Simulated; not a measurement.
Cell and atoms of amorphous Ga$_{24}$O$_{38}$Sn:

```
CELL_PARAMETERS angstrom
      9.20579    -0.20918    -0.03247
     -0.20918     9.34235    -0.04686
     -0.03247    -0.04686     9.16657
ATOMIC_POSITIONS crystal
  Ga 0.42930 0.88185 0.36257
  Ga 0.85924 0.16688 0.12406
  Ga 0.78964 0.00823 0.46611
  Ga 0.78640 0.60968 0.77768
  Ga 0.79675 0.31743 0.60085
  Ga 0.01945 0.11729 0.75309
  Ga 0.72865 0.52700 0.32990
  Ga 0.19561 0.70888 0.23621
  Ga 0.94984 0.39452 0.94410
  Ga 0.05769 0.40545 0.32171
  Ga 0.39627 0.49253 0.35281
  Ga 0.29724 0.43366 0.00768
  Ga 0.50615 0.72039 0.93172
  Ga 0.84927 0.79015 0.09139
  Ga 0.56791 0.20860 0.28702
  Ga 0.60193 0.39085 0.00818
  Ga 0.25799 0.23632 0.50526
  Ga 0.58562 0.72582 0.56707
  Ga 0.55799 0.01676 0.03058
  Ga 0.11879 0.46616 0.67281
  Ga 0.48600 0.20422 0.75613
  Ga 0.07034 0.01010 0.30564
  Ga 0.97489 0.72024 0.49851
  Ga 0.34203 0.93078 0.71432
  O  0.93216 0.98466 0.15224
  O  0.22368 0.44266 0.49360
  O  0.47528 0.03435 0.21702
  O  0.32742 0.79094 0.87659
  O  0.10093 0.66980 0.66165
  O  0.07603 0.74163 0.08039
  O  0.10610 0.19836 0.36582
  O  0.67315 0.18711 0.04112
  O  0.62427 0.89452 0.45453
  O  0.13965 0.49239 0.89401
  O  0.79806 0.69396 0.25482
  O  0.42264 0.29028 0.39163
  O  0.85025 0.12542 0.62896
  O  0.59255 0.66629 0.76154
  O  0.24024 0.45161 0.20124
  O  0.91483 0.44111 0.72742
  O  0.86300 0.41423 0.43359
  O  0.37155 0.10831 0.60968
  O  0.79961 0.68631 0.58685
  O  0.60744 0.39884 0.21461
  O  0.77132 0.49278 0.95298
  O  0.14482 0.26316 0.68377
  O  0.13497 0.95834 0.77038
  O  0.88535 0.76385 0.88435
  O  0.56764 0.55774 0.45396
  O  0.41903 0.28992 0.93505
  O  0.64011 0.83935 0.03607
  O  0.46770 0.54763 0.01342
  O  0.49856 0.02076 0.83660
  O  0.39189 0.69227 0.27389
  O  0.75590 0.14918 0.32849
  O  0.95442 0.19388 0.92582
  O  0.06134 0.61508 0.35505
  O  0.94709 0.35290 0.15097
  O  0.62333 0.33188 0.69412
  O  0.96554 0.91653 0.45743
  O  0.22678 0.90169 0.31028
  O  0.39036 0.80759 0.56246
  Sn 0.10725 0.75875 0.86626
```

Methods: PBE, scalar-relativistic without spin-orbit coupling; r2SCAN, scalar-relativistic without spin-orbit coupling; HSE06, scalar-relativistic without spin-orbit coupling. Neutral PBE cell, which sets geometry, pressure and energy: sampling: a 2×2×2 Γ-centred mesh; Fermi-Dirac width 0.02 eV; no spin polarisation. Exact exchange is cut at the faces of this 9 Å cell, which leaves hybrid gaps a finite-size error.

A CHGNet melt-quench gave the starting glass, which DFT then relaxed. O atoms were pushed apart during the dynamics, to hinder bonds among them. The hot cell started wider than the set density and was brought back towards it in steps. It is the lowest in DFT energy of 2 quenches. It is a model cell: composition and starting density were chosen by hand, and all elements were melted together. No dispersion term was used. The simulated quench is rapid and tends to freeze in more defects than a deposited or slowly cooled glass has. One small periodic cell is one sample of the glass; other quenches scatter about these values. The volume was held where the preparation left it and the shape relaxed.

Problem. Give the pressure, the energy against reference phases and the spacing of the highest filled and lowest empty levels.

Solution. 
* **Pressure on a 2×2×2 Γ-centred mesh**: 1.90 GPa
* **Largest force and stress component on that mesh (the relaxation ran on the zone centre alone)**: 0.07 eV/Å and 2.0 GPa
* **Energy relative to beta Ga2O3 + rutile SnO2 (lowest mix at this level among the phases computed, not always the ambient ones)**: 0.132 eV/atom
* **Level gap on a 2×2×2 Γ-centred mesh (PBE)**: 1.33 eV
* **Level gap at the zone centre (PBE)**: 1.31 eV
* **Level gap at the zone centre (r2SCAN)**: 1.84 eV
* **Level gap at the zone centre (HSE06)**: 3.02 eV
* **Distance between the nearest levels spread over more than a fifth of the atoms or a third of the atoms of their main element (six at least) (PBE, zone centre)**: 1.87 eV

Problem. At PBE and the zone centre, how localised are the states just below and above the Fermi level (participation number: the atoms over which a state spreads)?

Solution. The highest filled state is spread over 2.7 atoms' worth, largest on O35, with weights by element (charge in smoothed Voronoi cells) O 0.95, Ga 0.05, Sn 0.00. The lowest empty state is spread over 58.0 atoms' worth, largest on Sn63, with weights by element (charge in smoothed Voronoi cells) O 0.53, Ga 0.44, Sn 0.03.

At PBE the levels at the filled edge of the gap are localised (band-tail or defect states), and the nearest spread-out levels lie 1.9 eV apart at the zone centre.

Bonds are counted up to Ga-Ga 2.68 Å, Ga-O 2.30 Å, Ga-Sn 2.87 Å, O-O 1.58 Å, O-Sn 2.46 Å, Sn-Sn 3.06 Å. Two cations that share two anions don't count as bonded, nor two that share one unless they lie closer than Ga-Ga 2.61 Å, Ga-Sn 2.79 Å, Sn-Sn 2.97 Å.

Added carriers, by PBE, scalar-relativistic without spin-orbit coupling on the zone centre alone. Charged cells keep the cell fixed and stand in a uniform background, with no image correction, at a width of 0.01 eV; where the count is odd the moment is locked at 1 μB, unless the neutral cell bore moments. Each starts from the undistorted neutral geometry alone. PBE's self-interaction favours spread-out carriers, so it can miss traps that a hybrid finds.

Problem. What happens at PBE when the cell takes an extra electron and the atoms relax?

Solution. Relaxation lowers the charged cell by 0.01 eV. The largest moves are O53 0.02 Å, O50 0.02 Å, O59 0.02 Å, O42 0.02 Å. The level that holds the added charge spreads over 57.9 atoms' worth, most on Sn63 (weight 0.03): a carrier spread over the cell. No bond crosses its cut-off with a change of over 0.15 Å (metal-metal contacts aside). Made neutral again at that geometry, the cell lies +0.01 eV from the neutral start.

Problem. What happens at PBE when the cell takes a hole and the atoms relax?

Solution. Relaxation lowers the charged cell by 0.35 eV. The largest moves are O35 0.23 Å, O57 0.20 Å, O26 0.17 Å, O33 0.14 Å. The level that was emptied spreads over 2.9 atoms' worth, most on O35 (weight 0.48): a localised (trapped) carrier, which neighbours of that atom can share. No bond crosses its cut-off with a change of over 0.15 Å (metal-metal contacts aside). Made neutral again at that geometry, the cell lies +0.78 eV from the neutral start (a closed shell was imposed there, with levels 0.11 eV apart, so this is an upper bound).
